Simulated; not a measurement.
For Al2O3 (C2/m, No. 12, 10 atoms in the cell; start mp-7048; a measured phase of this formula has another space group), LDA (PAW) gives:

cohesive energy: 7.27 eV/atom
band gap: 4.84 eV

Q: What does r²SCAN (plane waves, PAW) give for the same quantities?

A: 
- cohesive energy: 6.43 eV/atom (drops by 0.84 eV/atom)
- band gap: 5.55 eV (rises by 0.71 eV)

Changes are worked out from the printed values.

Unless a cell is named, each level is at its own relaxed cell (LDA 9.16, r²SCAN 9.36 Å³/atom).

Density-functional gaps are differences of (generalised) Kohn–Sham levels.

Caveats: the relaxation could not lower the start's symmetry, so the cell can be a saddle point above a distorted one (LDA, r²SCAN). The program's density-functional and Hartree–Fock values are scalar-relativistic unless marked +SOC, with PAW data made under PBE.

A start named mp-… is a Materials Project structure, which need not be a measured phase.
